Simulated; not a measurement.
# Quick settings and what they miss: TiAl (P1, 2 atoms in the cell)

Self-consistent single point.

```
TiAl
1.0
    2.81075     0.00000     0.00000
    0.00000     2.81075     0.00000
    0.00000     0.00000     4.06642
Ti Al
1 1
Direct
  0.49916   0.49542   0.49862
  0.00084   0.00458   0.00138
```

Method of the run: r2SCAN, harder PAW files (source: dft) made with PBE (plane waves).

Base settings: basis.ecutwfc = 66.1 Ry; kpoints.mp_grid.grid = 12 12 9; hamiltonian.xc = r2scan; hamiltonian.pseudopotentials = {kind: paw, source: dft}; scf.occupations.method = cold; scf.occupations.width = 0.01 Ry.

Tight run (finer mesh or higher cutoff; not a proven limit): basis.ecutwfc: 66.1 Ry → 92.6 Ry; kpoints.mp_grid.grid: 12 12 9 → 17 17 13; scf.convergence.dr2_threshold: default (1e-07 eV) → 1e-09 eV. It gave Fermi level (on the code's own zero) 12.10 eV; pressure 0.04 GPa; largest force (vector length) 0.145 eV/Å.

Quick runs, as changes from the base:
- A: basis.ecutwfc: 66.1 Ry → 33.1 Ry; kpoints.mp_grid.grid: 12 12 9 → 8 8 8; hamiltonian.xc: r2scan → lda [LDA (PW92)]
- B: basis.ecutwfc: 66.1 Ry → 39.7 Ry; kpoints.mp_grid.grid: 12 12 9 → 6 6 6; scf.occupations.method: cold → methfessel_paxton; scf.occupations.width: 0.01 Ry → 0.0367 Ry; kpoints.mp_grid.shift: default → 0.5 0.5 0.5
- C: basis.ecutwfc: 66.1 Ry → 52.9 Ry; kpoints.mp_grid.grid: 12 12 9 → 6 6 6; hamiltonian.xc: r2scan → lda; scf.convergence.dr2_threshold: default (1e-07 eV) → 0.0001 eV [LDA (PW92)]
- D: basis.ecutwfc: 66.1 Ry → 33.1 Ry; kpoints.mp_grid.grid: 12 12 9 → 2 2 2; scf.occupations.width: 0.01 Ry → 0.0147 Ry
- E: basis.ecutwfc: 66.1 Ry → 39.7 Ry; kpoints.mp_grid.grid: 12 12 9 → 1 1 1; scf.occupations.method: cold → gaussian; scf.occupations.width: 0.01 Ry → 0.02 Ry

Energies are extrapolated to zero smearing width, which holds to low order in the width alone.

Dashes: energy of A, C, another energy zero; count of A, C, another kind of functional, whose work the count does not hold.

† marks runs with another functional, U, potentials or spin treatment: their distance from the tight run is not a convergence error alone.

The count of work is k-points × plane waves × bands × iterations; it is no time. 

Pressures in the table are the program's without its Pulay estimate, at a fixed set of plane waves; the tight run's value above holds the estimate.

The starting cell comes from a database of computed structures (which also holds hypothetical and non-ambient phases and stackings), without a prior relaxation at this level. Its atoms were displaced at random from the sites of space group no. 123. Spin polarisation is off. The quick runs' cutoffs all lie below that of the base settings.

```tsv
run	energy less tight (meV/atom)	pressure less tight (GPa)	largest miss in a force vector (eV/Å)	count of work / tight
A†	–	-59.66	0.013	–
B	132.1	-10.34	0.001	0.013
C†	–	-5.73	0.022	–
D	624.2	-54.47	0.171	0.0012
E	-1938.4	-12.06	0.086	0.00016
```

Among the runs at the tight run's level, the energy misses run from 132.1 to 1938.4 meV/atom.

Keys are those of the program.
